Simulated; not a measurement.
## Br on the 1x1 (110) surface of bcc W, one in a 1x1 cell, started at the site 'hollow W-W-W'

All values below come from PBE (plane waves to 420 eV, PAW).

Set-up: 5 atoms, 6.6 Å thick at the start under the adsorbate (thin: gaps and levels are the slab's own); mesh 12x12x1; 0.1 eV smearing; dipole correction on; 2 atoms held, the rest relaxed; symmetry of the start imposed; no spin, no spin-orbit, no U, no dispersion correction. At the end it is bonded to 3 W. In PBE this state lies 0.27 eV over the lowest of the starts that converged ('top W').

```yaml
adsorption energy against ½ Br2(g): -0.12 eV
work_function_of_the_top_face: 3.55 eV
change_of_the_work_function: -1.27 eV
change_of_the_step_from_the_bottom_to_the_top_vacuum_level_against_the_clean_slab: -1.21 eV
energy_released_by_relaxation: 0.17 eV
height of the binding atom over the mean of the host atoms within 0.3 Å of the top one: 2.102 Å
shortest distance from the binding atom to each of the top three W layers: 2.59 Å, 4.37 Å, 6.76 Å
largest_move_of_a_host_atom: 0.07 Å
cost: roughly 90 core-seconds
```

A negative adsorption energy means that the adsorbate is more stable on the surface than in its reference. Here Br forms a full layer with neighbouring Br atoms only 2.76 Å apart, so the energy and the work function include their strong mutual repulsion and aren't those of a lone Br atom on W.
